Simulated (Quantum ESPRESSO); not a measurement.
## Quantum ESPRESSO run on BaNi2P4 (Immm, 7 atoms in the cell): self-consistent single point

Method of the run: PBEsol, PSlibrary PAW (PBE) pseudopotentials (plane waves; Quantum ESPRESSO).

This input was run:

```fortran
&CONTROL
   calculation = 'scf'
   prefix = 'run'
   outdir = './tmp/'
   pseudo_dir = './'
   tprnfor = .true.
   tstress = .true.
/
&SYSTEM
   ibrav = 11
   celldm(1) = 11.0278936427
   celldm(2) = 1.095623326039
   celldm(3) = 1.132665948102
   nat = 7
   ntyp = 3
   ecutwfc = 50
   ecutrho = 300
   occupations = 'smearing'
   smearing = 'fermi-dirac'
   degauss = 0.0099958
   input_dft = 'pbesol'
/
&ELECTRONS
   conv_thr = 1e-10
   mixing_beta = 0.7
/
ATOMIC_SPECIES
Ba   137.3270  Ba.pbe-spn-kjpaw_psl.1.0.0.UPF
Ni    58.6934  Ni.pbe-n-kjpaw_psl.1.0.0.UPF
P     30.9738  P.pbe-n-kjpaw_psl.1.0.0.UPF
ATOMIC_POSITIONS {angstrom}
Ba    0.0000000000    0.0000000000    0.0000000000
Ni   -1.3432637278   -3.1968700000    0.0000000000
Ni   -1.5745912722    0.0000000000    3.3049550000
P     0.0000000000   -1.5933839454    3.3049550000
P    -2.9178550000   -1.6034860546    0.0000000000
P    -2.9178550000    0.0000000000    1.5775211206
P     0.0000000000   -3.1968700000    1.7274338794
K_POINTS {automatic}
4 4 4  0 0 0
```

Output (repeated stretches shortened):

```
     file Ba.pbe-spn-kjpaw_psl.1.0.0.UPF: wavefunction(s)  5S 6S renormalized
     file Ni.pbe-n-kjpaw_psl.1.0.0.UPF: wavefunction(s)  4S 3D renormalized
     file P.pbe-n-kjpaw_psl.1.0.0.UPF: wavefunction(s)  3S 3P renormalized
     G-vector sticks info
     --------------------
     sticks:   dense  smooth     PW     G-vecs:    dense   smooth      PW
     Sum        2297    1523    437                73033    39655    6121

     bravais-lattice index     =           11
     lattice parameter (alat)  =      11.0279  a.u.
     unit-cell volume          =     832.1676 (a.u.)^3
     number of atoms/cell      =            7
     number of atomic types    =            3
     number of electrons       =        50.00
     number of Kohn-Sham states=           30
     kinetic-energy cutoff     =      50.0000  Ry
     charge density cutoff     =     300.0000  Ry
     scf convergence threshold =      1.0E-10
     mixing beta               =       0.7000
     number of iterations used =            8  plain     mixing
     Exchange-correlation= PBESOL
                           (   1   4  10   8   0   0   0)

     crystal axes: (cart. coord. in units of alat)
               a(1) = (   0.500000   0.547812   0.566333 )
               a(2) = (  -0.500000   0.547812   0.566333 )
               a(3) = (  -0.500000  -0.547812   0.566333 )

     reciprocal axes: (cart. coord. in units 2 pi/alat)
               b(1) = (  1.000000  0.000000  0.882873 )
               b(2) = ( -1.000000  0.912722  0.000000 )
               b(3) = (  0.000000 -0.912722  0.882873 )

     ./Ba.pbe-spn-kjpaw_psl.1.0.0.UPF
     Pseudo is Projector augmented-wave + core cor, Zval = 10.0
     Shape of augmentation charge: PSQ
     Using radial grid of 1251 points,  7 beta functions with:
     Q(r) pseudized with 0 coefficients

     ./Ni.pbe-n-kjpaw_psl.1.0.0.UPF
     Pseudo is Projector augmented-wave + core cor, Zval = 10.0
     Shape of augmentation charge: PSQ
     Using radial grid of 1195 points,  6 beta functions with:
     Q(r) pseudized with 0 coefficients

     ./P.pbe-n-kjpaw_psl.1.0.0.UPF
     Pseudo is Projector augmented-wave + core cor, Zval =  5.0
     Shape of augmentation charge: PSQ
     Using radial grid of 1147 points,  6 beta functions with:
     Q(r) pseudized with 0 coefficients

     atomic species   valence    mass     pseudopotential
     Ba               10.00   137.32700     Ba( 1.00)
     Ni               10.00    58.69340     Ni( 1.00)
     P                 5.00    30.97380     P ( 1.00)

      8 Sym. Ops., with inversion, found

   Cartesian axes

     site n.     atom                  positions (alat units)
         1        Ba     tau(   1) = (   0.0000000   0.0000000   0.0000000  )
         2        Ni     tau(   2) = (  -0.2301800  -0.5478117   0.0000000  )
         3        Ni     tau(   3) = (  -0.2698200   0.0000000   0.5663330  )
         4        P      tau(   4) = (   0.0000000  -0.2730403   0.5663330  )
         5        P      tau(   5) = (  -0.5000000  -0.2747714   0.0000000  )
         6        P      tau(   6) = (  -0.5000000   0.0000000   0.2703221  )
         7        P      tau(   7) = (   0.0000000  -0.5478117   0.2960109  )

     number of k points=    18  Fermi-Dirac smearing, width (Ry)=  0.0100
                       cart. coord. in units 2pi/alat
        k(    1) = (   0.0000000   0.0000000   0.0000000), wk =   0.0312500
        k(    2) = (   0.0000000  -0.2281806   0.2207182), wk =   0.1250000
        k(    3) = (   0.0000000   0.4563612  -0.4414364), wk =   0.0625000
   [... 15 lines left out ...]

     Dense  grid:    73033 G-vectors     FFT dimensions: (  60,  60,  60)

     Smooth grid:    39655 G-vectors     FFT dimensions: (  48,  48,  48)

     Initial potential from superposition of free atoms

     starting charge      49.9822, renormalised to      50.0000

     Self-consistent Calculation

     iteration #  1     ecut=    50.00 Ry     beta= 0.70
     Davidson diagonalization with overlap
     ethr =  1.00E-02,  avg # of iterations =  4.9

     total energy              =   -1013.14107001 Ry
     estimated scf accuracy    <       1.18041107 Ry

     iteration #  2     ecut=    50.00 Ry     beta= 0.70
     Davidson diagonalization with overlap
     ethr =  2.36E-03,  avg # of iterations = 10.2

     total energy              =   -1008.56646567 Ry
     estimated scf accuracy    <      79.41688399 Ry

     iteration #  3     ecut=    50.00 Ry     beta= 0.70
     Davidson diagonalization with overlap
     ethr =  2.36E-03,  avg # of iterations =  7.7

     total energy              =   -1014.03562829 Ry
     estimated scf accuracy    <       0.09155776 Ry

   [... 10 blocks of this kind left out ...]

     iteration # 14     ecut=    50.00 Ry     beta= 0.70
     Davidson diagonalization with overlap
     ethr =  2.27E-12,  avg # of iterations =  2.3

     total energy              =   -1014.04919838 Ry
     estimated scf accuracy    <          1.2E-10 Ry

     iteration # 15     ecut=    50.00 Ry     beta= 0.70
     Davidson diagonalization with overlap
     ethr =  2.44E-13,  avg # of iterations =  4.6

     End of self-consistent calculation

          k = 0.0000 0.0000 0.0000 (  4987 PWs)   bands (ev):

   -17.1942  -4.0719  -2.6663  -2.5010  -2.4926  -0.4271  -0.2856   1.9422
     2.5789   4.2249   6.3751   6.3984   6.5183   6.5696   6.7858   7.0937
     7.5344   7.9893   8.0705   8.2016   8.3383   8.3589   8.7680   8.8834
     9.2923   9.6403  11.9610  13.2724  13.2803  13.5480

          k = 0.0000-0.2282 0.2207 (  4977 PWs)   bands (ev):

   -17.1917  -3.9489  -2.6868  -2.6239  -2.4889  -0.8103  -0.4707   2.2181
     3.4267   4.5722   5.5608   6.0378   6.2340   6.6157   6.6999   7.5898
     7.6276   7.7588   7.8999   8.2204   8.2930   8.5272   9.1296   9.2489
     9.6020  10.1166  11.7935  12.1046  13.6049  14.2310

   [... 16 blocks of this kind left out ...]

     the Fermi energy is    10.3829 ev

!    total energy              =   -1014.04919838 Ry
     estimated scf accuracy    <          3.1E-11 Ry
     smearing contrib. (-TS)   =      -0.00907518 Ry
     internal energy E=F+TS    =   -1014.04012320 Ry

     The total energy is F=E-TS. E is the sum of the following terms:
     one-electron contribution =     -60.37258102 Ry
     hartree contribution      =      75.91477621 Ry
     xc contribution           =    -120.48973014 Ry
     ewald contribution        =    -210.94132316 Ry
     one-center paw contrib.   =    -698.15126508 Ry

     convergence has been achieved in  15 iterations

     Forces acting on atoms (cartesian axes, Ry/au):

     atom    1 type  1   force =    -0.00000000    0.00000000   -0.00000000
     atom    2 type  2   force =    -0.00417602    0.00000000   -0.00000000
     atom    3 type  2   force =     0.00417602    0.00000000   -0.00000000
     atom    4 type  3   force =    -0.00000000    0.00751860   -0.00000000
     atom    5 type  3   force =     0.00000000   -0.00751860    0.00000000
     atom    6 type  3   force =     0.00000000   -0.00000000    0.00243405
     atom    7 type  3   force =    -0.00000000    0.00000000   -0.00243405

     Total force =     0.012641     Total SCF correction =     0.000013

          total   stress  (Ry/bohr**3)                   (kbar)     P=      -24.66
  -0.00019934   0.00000000   0.00000000          -29.32        0.00        0.00
   0.00000000  -0.00014342  -0.00000000            0.00      -21.10       -0.00
   0.00000000   0.00000000  -0.00016005            0.00        0.00      -23.54

   JOB DONE.
```

The run converged in 15 iterations.

The starting cell comes from a database of computed structures (which also holds hypothetical and non-ambient phases and stackings), without a prior relaxation at this level. Spin polarisation is off, so a magnetic state, if there is one, cannot be reached.

Cost on one core of a shared machine: roughly 3 min.
